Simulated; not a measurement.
The reference is TiC in the rock salt structure (space group Fm-3m, No. 225; a = 4.3327 Å; relaxed with 0.1 eV smearing). Axes: x, y, z lie along the cube axes.

(Cell as relaxed with PBE.)

Levels (PAW, earlier PAW set): PBE (420 eV, spin-orbit coupling left out); PBEsol (420 eV, no SOC).

Each level relaxes its own structure.

```csv
base,PBE,PBEsol
volume per atom,10.17 Å³,9.89 Å³
lattice parameter a,8.188 bohr,8.113 bohr
band gap,zero,zero
```

Now apply this change: biaxial strain −1.78 %, plane normal [111], relaxed out of plane (Cartesian); in-plane vectors clamped, the third vector and the atoms free.

| quantity | PBE | PBEsol |
|---|---|---|
| energy relative to the base (free energy F) | +11 meV/atom | [?] |
| out-of-plane strain | +1.03 % | [?] |

Task: Given the PBE results, estimate those of PBEsol.

Result: 
- energy relative to the base (free energy F), PBEsol: +11 meV/atom
- out-of-plane strain, PBEsol: +1.09 %

PBE's out-of-plane strain lies 0.06 % below PBEsol's; the two agree on the energy relative to the base. Neither level is exact; PBEsol is the comparison here, not a measurement.

No phonon test of stability was made. The final runs are not spin-polarised.
